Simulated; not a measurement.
Results of PBEsol (plane waves, PAW) for BaS₃ (P-42₁m, No. 113).

Settings: plane-wave cutoff 520 eV, 6×6×8 k mesh (along the axes of the cell as run), Fermi–Dirac smearing 0.01 eV, scalar-relativistic PAW data made under PBE.

Cell (measured lattice):

```yaml
crystal:
  lattice:
    - [6.87100, 0.00000, 0.00000]
    - [0.00000, 6.87100, 0.00000]
    - [0.00000, 0.00000, 4.16810]
  atoms:
    - { symbol: Ba, position: [0.00000, 0.00000, 0.00000] }
    - { symbol: Ba, position: [0.50000, 0.50000, 0.00000] }
    - { symbol: S, position: [0.00000, 0.50000, 0.20600] }
    - { symbol: S, position: [0.50000, 0.00000, 0.79400] }
    - { symbol: S, position: [0.17970, 0.32030, 0.47600] }
    - { symbol: S, position: [0.67970, 0.17970, 0.52400] }
    - { symbol: S, position: [0.32030, 0.82030, 0.52400] }
    - { symbol: S, position: [0.82030, 0.67970, 0.47600] }
```

**Question.** Give the computed band gap and smallest direct gap on the k points sampled.

**Answer.** 
* **band gap**: 1.35 eV
* **smallest direct gap on the k points sampled**: 1.38 eV

Note: cell and atoms aren't relaxed at this level (largest force component 0.09 eV/Å, pressure -1.2 GPa).

Spin–orbit coupling is not included.

The computed numbers hold no vibrational or temperature effects.

The result took very roughly 110 core-seconds.

The program is a quantum-chemistry and plane-wave code.
